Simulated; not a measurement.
```xyz
30
Lattice="4.2391 0.0000 0.0000 -2.1195 3.6712 0.0000 0.0000 0.0000 51.0433" Properties=species:S:1:pos:R:3 pbc="T T T"
Mg     0.0000     0.0000    -0.0100
S      0.0000     0.0000     2.4557
Mg     0.0000     2.4474     3.1626
S      0.0000     2.4474     5.6258
Mg     2.1195     1.2237     6.3323
S      2.1195     1.2237     8.7963
Mg     0.0000     0.0000     9.4995
Se     0.0000     0.0000    12.0923
Mg     0.0000     2.4474    12.9548
Se     0.0000     2.4474    15.5506
Mg     2.1195     1.2237    16.4152
Se     2.1195     1.2237    19.0114
Mg     0.0000     0.0000    19.8766
Se     0.0000     0.0000    22.4730
Mg     0.0000     2.4474    23.3386
Se     0.0000     2.4474    25.9352
Mg     2.1195     1.2237    26.8009
Se     2.1195     1.2237    29.3976
Mg     0.0000     0.0000    30.2634
Se     0.0000     0.0000    32.8601
Mg     0.0000     2.4474    33.7258
Se     0.0000     2.4474    36.3224
Mg     2.1195     1.2237    37.1878
Se     2.1195     1.2237    39.7843
Mg     0.0000     0.0000    40.6493
Se     0.0000     0.0000    43.2455
Mg     0.0000     2.4474    44.1101
Se     0.0000     2.4474    46.7060
Mg     2.1195     1.2237    47.5689
Se     2.1195     1.2237    50.1644
```

Values marked by level come from PBE (plane waves to 420 eV, PAW); r2SCAN (plane waves to 500 eV, PAW); HSE06 (plane waves to 420 eV, PAW). Geometries and values that name no level are of the first. No spin–orbit coupling; PBE gaps are too small against experiment. Its k-point mesh 9×9×1, Fermi–Dirac width 0.01 eV. HSE06 ran on meshes of its own (6×6×2); its edges and gaps are taken over the mesh and over extra points off it, mostly where PBE has its edges.

### Question
This cell holds two materials in layers. Name them, and give its gap and band alignment.

### Answer
A (111) superlattice of 3 double layers of MgS and 12 of MgSe (both in the zinc blende type), in-plane lattice that of MgSe; the cell holds Mg15S3Se12 (MgS and MgSe held in this type, which need not be the stable form). Offsets are the edge of MgSe less that of MgS.
- strain of bulk MgS held on this lattice, in plane and along the normal = +5.21 %, then -3.75 %
- PBE gap of the superlattice over the mesh and listed points off it = 2.45 eV
- slope of the mean potential energy in MgS = +2.7 MV/cm × e
- slope of the mean potential energy in MgSe = -0.6 MV/cm × e
- r2SCAN gap of the superlattice over the mesh and listed points off it = 3.08 eV
- valence offset, MgSe less MgS (PBE) = +0.27 eV
- valence offset, MgSe less MgS (HSE06 edges on the PBE line-up) = +0.33 eV
